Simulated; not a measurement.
Consider Ni in the fcc (Cu type) structure (space group Fm-3m, No. 225; a = 3.5206 Å; ferromagnetic; relaxed with 0.1 eV smearing). Axes: x, y, z lie along the cube axes.

Structures relaxed with PBE (plane waves to 420 eV, PAW, no spin-orbit coupling).

Base:

Simulated powder pattern, Cu Kα1, λ = 1.54056 Å (kinematic, ideal powder, no thermal factors, no anomalous dispersion; the 14 strongest lines at most, above 2 %, up to 2θ = 90°):

```json
[
 {"2θ (°)": "44.54", "I/Imax (%)": "100", "hkl": "(111)"},
 {"2θ (°)": "51.90", "I/Imax (%)": "47", "hkl": "(200)"},
 {"2θ (°)": "76.46", "I/Imax (%)": "26", "hkl": "(220)"}
]
```

After one change:

Simulated powder pattern, Cu Kα1, λ = 1.54056 Å (kinematic, ideal powder, no thermal factors, no anomalous dispersion; the 14 strongest lines at most, above 2 %, up to 2θ = 90°):

| 2θ (°) | I/Imax (%) |
|---|---|
| 44.61 | 100 |
| 51.90 | 31 |
| 52.17 | 15 |
| 76.46 | 8.9 |
| 76.68 | 18 |

**Question.** Name the change that was made.
(A) uniaxial strain ε_zz = −0.48 %
(B) tensor shear ε_xy = −0.93 %
(C) uniaxial stress, 2 GPa compression along z
(D) uniaxial stress, 5 GPa tension along z

**Answer.** A, uniaxial strain ε_zz = −0.48 %. Its volume per atom is 10.86 Å³ against 10.91 Å³, and its space group is I4/mmm (No. 139).

Other magnetic orders, which the real material may have, were not ruled out. Stability under load was not tested beyond the relaxation.

The program is a code for electronic structure.
